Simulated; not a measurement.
Output of an unnamed-code run (abridged):

```
WARN dft: RAYON_NUM_THREADS=1 ignored (pool sized by the plan → 1); use --threads N
Pseudopotentials: kind: paw
Pseudopotential: In, paw, valence charge 13
Crystal: 1 atoms, lattice volume = 26.378 Å³
Basis set: ecut = 420 eV, 541 PW (Γ), exchange–correlation on 48×48×48 points (8 copies of the dense FFT grid, shifted against one another)
Bands: 11, of which v1, the nominal top of the filled ones, is band 7 counted from 1 (6 counted from 0)
Symmetry: 16 space group operations
Space group: I4/mmm (ITA 139), of the structure as read, at distance tolerance 3.0e-5 Å
k-points: 244 of 2744
Initial density: superposition of atomic densities (chi_scale 0.1, normalization cell)
Initial wavefunctions: pseudopotential atomic-orbital guess
Eigensolver: davidson
Functional: x = pbe(κ = 0.804, μ = 0.2195149727645171), c = pbe(β = 0.06672455060314922)
SCF iter   1: F=—  HF=-5597.939551 eV  |F-HF|=—  |Δ(HF+E_count)|=         —  Δρ=1.39e-2  dr2=6.85e-2  ethr=3.10e-3  ⟨swp⟩=5.6  Hψ=17173  notcnv=0
all-band conjugate gradients solve this SCF's bands
preconditioner: auto → none
SCF iter   2: F=—  HF=-5597.920459 eV  |F-HF|=—  |Δ(HF+E_count)|=   1.91e-2  Δρ=9.07e-3  dr2=2.37e-2  ethr=5.27e-4  ⟨swp⟩=2.0  Hψ=5629  notcnv=0  defer=56
SCF iter   3: F=—  HF=-5597.917033 eV  |F-HF|=—  |Δ(HF+E_count)|=   3.43e-3  Δρ=1.38e-3  dr2=5.85e-4  ethr=1.83e-4  ⟨swp⟩=3.0  Hψ=4608  notcnv=0  defer=56
SCF iter   4: F=—  HF=-5597.917005 eV  |F-HF|=—  |Δ(HF+E_count)|=   2.81e-5  Δρ=1.21e-4  dr2=2.13e-6  ethr=4.50e-6  ⟨swp⟩=2.3  Hψ=4637  notcnv=0  defer=55
SCF iter   5: F=—  HF=-5597.917003 eV  |F-HF|=—  |Δ(HF+E_count)|=   1.78e-6  Δρ=1.69e-5  dr2=3.65e-8  ethr=7.69e-10  ⟨swp⟩=7.6  Hψ=14230  notcnv=0
SCF iter   6: F=-5597.917004 eV  HF=-5597.917004 eV  |F-HF|=1.14e-10  |Δ(HF+E_count)|=   4.19e-8  Δρ=1.13e-6  dr2=1.42e-10  ethr=2.81e-10  ⟨swp⟩=1.9  Hψ=8208  notcnv=0
SCF 1 converged in 6 iterations: F = -5597.917004 eV  dr2 = 1.42e-10
SCF converged after 6 iterations
Free energy (F): -5597.917004 eV
Harris-Foulkes:  -5597.917004 eV  (|F-HF|=1.14e-10)
Internal energy: -5597.903366 eV  (E = F + TS)
E sigma→0 (E₀):  -5597.910185 eV
Entropy (-TS):   -0.013638 eV (-13.638 meV/atom)
Fermi energy:    10.244820 eV
--- Per-component energies (eV) ---
  E_band       = -23.782111
  E_kinetic    = 216.538657
  E_local      = -1016.710241  (includes V_loc(G=0)·N_el)
  E_nonlocal   = 326.525331
  E_hartree    = 406.441023
  E_xc         = -143.787340
  E_vxc        = -90.251678  (∫ρ·V_xc dr)
  E_paw        = -4206.468057  (= ΣΔE_a)
  E_vpaw       = -272.766108  (= ΣTr[D̂ρ^β])
  E_aug_tail   = 0.000144  (compensation charges beyond the density's cutoff)
  E_ewald      = -1180.442883
  E_smearing   = -0.013638  (= −TS)
  E_closure    = 0.000000  (closes the sum)
  Σ components = -5597.917004   (vs F -5597.917004, Δ=0.00e0)
--- Forces (eV/Å), atoms counted from 1 ---
  atom   1  In    -0.00000000     0.00000000     0.00000000
  max |Σ_I F_I| component: 9.86e-32 eV/Å
--- Stress (GPa, compression-positive) ---
        1.600300       0.000000      -0.000000
        0.000000       1.600300      -0.000000
       -0.000000       0.000000       1.608856
  P = ⅓ Tr σ = 1.6032 GPa (16.032 kbar)
  The stress holds the Pulay correction. Without it, at fixed plane waves, as pw.x and ABINIT print it: P = 1.5742 GPa
--- Band table (eV; the first three rows and the last of 244) ---
  k-point 0: bands = ["-4.4785", "-4.3743", "-4.3743", "-4.2964", "-4.1929", "0.7314", "20.6864", "20.6864", "20.8566", "21.7669", "24.0863"]
  k-point 1: bands = ["-4.4569", "-4.3859", "-4.3615", "-4.2908", "-4.2019", "0.8867", "19.7454", "19.9310", "20.1218", "21.0846", "25.1795"]
  k-point 2: bands = ["-4.4183", "-4.3955", "-4.3249", "-4.2869", "-4.2183", "1.3556", "18.1725", "18.3996", "18.9616", "20.0355", "23.2859"]
  k-point 243: bands = ["-4.6485", "-4.5289", "-4.0928", "-4.0627", "-4.0627", "7.2748", "7.5737", "14.9371", "14.9371", "18.3715", "18.3727"]
```

The structure:

```xyz
1
Lattice="-1.6299 1.6299 2.4824 1.6299 -1.6299 2.4824 1.6299 1.6299 -2.4824" Properties=species:S:1:pos:R:3 pbc="T T T"
In     0.0000     0.0000     0.0000
```

Question: Reconstruct the input of this run.

Answer: Other spellings and defaults could give the same log, and not every line can be read from it. The input that was run (DFT, PBE, plane waves, PAW files):

Unnamed-code input:
```yaml
crystal:
  lattice:
    - [-1.629875, 1.629875, 2.482425]
    - [1.629875, -1.629875, 2.482425]
    - [1.629875, 1.629875, -2.482425]
  atoms:
    - { symbol: In, position_ang: [0.000000, 0.000000, 0.000000] }
basis:
  ecutwfc: 420.0
kpoints:
  mp_grid: { grid: [14, 14, 14] }
hamiltonian:
  xc: pbe
  pseudopotentials: { paw: { folder: ./paw }, kind: paw }
scf:
  occupations: { method: fermi_dirac, width: 0.1 }
output:
  forces: true
  eigenvalues: true
  stress: true
```

The starting cell has typed, rounded lattice constants, without a prior relaxation at this level. Its lattice was rescaled by up to half a per cent. The unnamed code's pressure includes its estimate of the finite-basis (Pulay) stress.

The unnamed code is a first-principles code.
